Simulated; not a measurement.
The reference is Si in the diamond structure (space group Fd-3m, No. 227; a = 5.470 Å). Axes: x, y, z lie along the cube axes.

Level of theory: plane-wave PAW DFT at the PBE level (unnamed code 420 eV), scalar-relativistic without spin-orbit coupling.

Before the change:

The shortest interatomic distance is 2.369 Å and the band gap is 0.61 eV.

Modification: biaxial strain +1.50 %, plane normal [001], relaxed out of plane (Cartesian); in-plane vectors clamped, the third vector and the atoms free.

Q: How does this affect the shortest interatomic distance?

A: The shortest interatomic distance goes up by 0.015 Å, from 2.369 Å to 2.384 Å.

Q: How does this affect the energy relative to the base?

A: The energy goes up by 4.7 meV/atom.

Q: What does the calculation give for the band gap after the change?

A: The band gap falls by 0.236 eV, from 0.61 eV to 0.38 eV.

Q: What happens to the ratio −ε⊥/ε∥?

A: The ratio −ε⊥/ε∥ comes out as 0.75.

Whether these cells are dynamically stable was not tested.
